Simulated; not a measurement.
rock salt SrO, (110) cell, strained to LiCl (held in plane at the lattice of LiCl): strain -0.87 and -0.87 % in plane, +0.55 % along the normal after relaxing.

```xyz
4
Lattice="3.6416 0.0000 0.0000 0.0000 5.1500 0.0000 0.0000 0.0000 3.6938" Properties=species:S:1:pos:R:3 pbc="T T T"
Sr     0.0000     0.0000     0.0000
O      0.0000     2.5750     0.0000
Sr     1.8208     2.5750     1.8469
O      1.8208     0.0000     1.8469
```

Levels used, each named beside its values: PBE (plane waves to 420 eV, PAW); r2SCAN (plane waves to 500 eV, PAW); HSE06 (plane waves to 420 eV, PAW). Geometries and values that name no level are of the first. No spin–orbit coupling; PBE gaps are too small against experiment. Its k-point mesh 9×6×8, Fermi–Dirac width 0.01 eV. HSE06 ran on meshes of its own (6×4×5); its edges and gaps are taken over the mesh and over extra points off it, mostly where PBE has its edges.

All levels ran on one geometry.

```
level    mesh  gap (eV)  valence edge over the mean potential (eV)  conduction edge (eV)
------  -----  --------  -----------------------------------------  --------------------
PBE     9×6×8      3.29                                       5.55                  8.84
r2SCAN  9×6×8      3.77                                       5.23                  8.99
HSE06   6×4×5       ___                                        ___                   ___
```

Task: Complete the blanks.

Result: 
- HSE06, gap (eV): 4.77
- HSE06, valence edge over the mean potential (eV): 4.48
- HSE06, conduction edge (eV): 9.25
